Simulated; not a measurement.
**Response to strain in TaSi2**

Take TaSi$_{2}$ (space group P6_222, No. 180; a = 4.803 Å, c = 6.603 Å) as the base. Axes: x lies along a and z along c of the hexagonal cell.

Strains are applied to the cell and any free atomic positions relax; under biaxial strain the out-of-plane vector relaxes too; under stress the whole cell relaxes.

Level of theory: PBE, spin-orbit coupling left out.

Notes on the quantities. pressure: mean of the normal stresses, compression positive.

| change | volume per atom | pressure | space group |
|---|---|---|---|
| base | 14.66 Å³ | 0.0 GPa | P6_222 (No. 180) |
| biaxial strain −3.38 %, plane normal [001], relaxed out of plane | 13.89 Å³ | 10.5 GPa | P6_222 (No. 180) |
| biaxial strain −1.75 %, plane normal [001], relaxed out of plane | 14.25 Å³ | 5.1 GPa | P6_222 (No. 180) |
| biaxial strain +1.59 %, plane normal [001], relaxed out of plane | 15.04 Å³ | -3.9 GPa | P6_222 (No. 180) |
| biaxial strain +2.28 %, plane normal [001], relaxed out of plane | 15.21 Å³ | -5.4 GPa | P6_222 (No. 180) |
| isotropic strain −0.29 % | 14.53 Å³ | 1.6 GPa | P6_222 (No. 180) |
| uniaxial strain ε_yy = −1.01 % | 14.51 Å³ | 1.8 GPa | C222 (No. 21) |
| uniaxial stress, 2 GPa tension along x | 14.72 Å³ | – | C222 (No. 21) |

Without a gap, meshes like the base's 11×11×7 leave anisotropic stresses uncertain by several tenths of a GPa, and small strain energies with them. Stability under load was not tested beyond the relaxation. The final runs are not spin-polarised. An odd electron count without spin: TaSi2.
